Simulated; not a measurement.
Consider the following.

```xyz
2
Lattice="-0.0369 2.8104 2.8104 2.8104 -0.0369 2.8104 2.8104 2.8104 -0.0369" Properties=species:S:1:pos:R:3 pbc="T T T"
Al     0.0058     0.0058     0.0058
As     4.1821     4.1821     4.1821
```

Method: PBEsol with spin-orbit coupling, rigid bands (plane waves, PAW). Condition of this run: uniaxial stress along [111] of 2 GPa (compression positive) (the target of the relaxation). Geometry: cell and atoms relaxed with PBEsol, then loaded as said.

### Question
Predict the electron conductivity mass at 300 K from the diagonal element of the conductivity along a cubic axis (n e² τ/σ_xx), at low doping.

### Answer
0.32 mₑ, the same for x, y and z. The stress makes electrons somewhat heavier along [111] than across it.

### Question
Predict the hole conductivity mass at 300 K, defined in the same way (n e² τ/σ_xx).

### Answer
0.40 mₑ, the same for x, y and z. This hides a strong anisotropy: under this stress holes are much lighter along [111] than across it.

### Question
And the band gap?

### Answer
1.15 eV at this level; semilocal functionals usually fall short of the measured gap.

Rigid bands, one relaxation time for all states, no polarons.
